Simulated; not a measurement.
```
CELL_PARAMETERS angstrom
      4.04514     0.00000     0.00000
     -2.02257     3.50320     0.00000
      0.00000     0.00000    33.15441
ATOMIC_POSITIONS crystal
  Al 0.00000 0.00000 0.00015
  As 0.00000 0.00000 0.07522
  Al 0.66667 0.33333 0.10013
  As 0.66667 0.33333 0.17496
  Al 0.33333 0.66667 0.19991
  As 0.33333 0.66667 0.27474
  Al 0.00000 0.00000 0.29988
  As 0.00000 0.00000 0.37496
  Al 0.33333 0.66667 0.39986
  As 0.33333 0.66667 0.47466
  Al 0.66667 0.33333 0.49980
  As 0.66667 0.33333 0.57485
  Al 0.33333 0.66667 0.59995
  As 0.33333 0.66667 0.67498
  Al 0.66667 0.33333 0.70009
  As 0.66667 0.33333 0.77512
  Al 0.33333 0.66667 0.80023
  As 0.33333 0.66667 0.87529
  Al 0.66667 0.33333 0.90020
  As 0.66667 0.33333 0.97501
```

Level of theory: PBE (plane waves to 420 eV, PAW). No spin–orbit coupling; PBE gaps are too small against experiment. Its k-point mesh 9×9×2, Fermi–Dirac width 0.01 eV.

Question: Which polytype is this, and how does it compare with the cubic form?

Answer: AlAs 10H (hcchchhhhc), stacking ACBABCBCBC, hexagonality 60 %, space group P3m1 (a stacking that need not occur in nature); +3.1 meV/atom against 3C, layer spacing over a = 0.8196 (ideal 0.8165).
